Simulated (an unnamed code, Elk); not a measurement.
An unnamed-code input for a self-consistent single point of Au (Fm-3m, 1 atom in the cell) (DFT, PBEsol, plane waves, PAW files made with PBE):

Unnamed-code input:
```yaml
crystal:
  lattice:
    - [0.000000, 2.092110, 2.092110]
    - [2.092110, 0.000000, 2.092110]
    - [2.092110, 2.092110, 0.000000]
  atoms:
    - { symbol: Au, position: [0.000000, 0.000000, 0.000000] }
basis:
  ecutwfc: 420.0
kpoints:
  mp_grid: { grid: [18, 18, 18] }
hamiltonian:
  xc: pbesol
  pseudopotentials: { paw: { folder: ./paw }, kind: paw }
scf:
  occupations: { method: fermi_dirac, width: 0.1 }
output:
  forces: true
  eigenvalues: true
  stress: true
```

Question: Give the Elk input for the same structure, mesh, smearing and functional.

Answer: This is the input that was run; spellings and numerical settings could be chosen otherwise.

```
tasks
  0

xctype
  22

rgkmax
  7.5

gmaxvr
  16.0

nxlo
  2

lorbcnd
  .true.

lmaxi
  3

swidth
  0.00367493

maxscl
  100

avec
    0.0000000000    3.9535149226    3.9535149226
    3.9535149226    0.0000000000    3.9535149226
    3.9535149226    3.9535149226    0.0000000000

atoms
  1
  'Au.in'
  1
  0.0000000000  0.0000000000  0.0000000000    0.0 0.0 0.0

ngridk
  18 18 18
```

Basis settings and potentials, where a program has them, do not carry over. This input uses DFT, PBEsol, all-electron FP-LAPW, Elk's shipped species files, APW+lo basis with extra local orbitals.

The starting cell comes from a database of computed structures (which also holds hypothetical and non-ambient phases and stackings), without a prior relaxation at this level. Its lattice was rescaled by a random factor within 2.5 % of one.
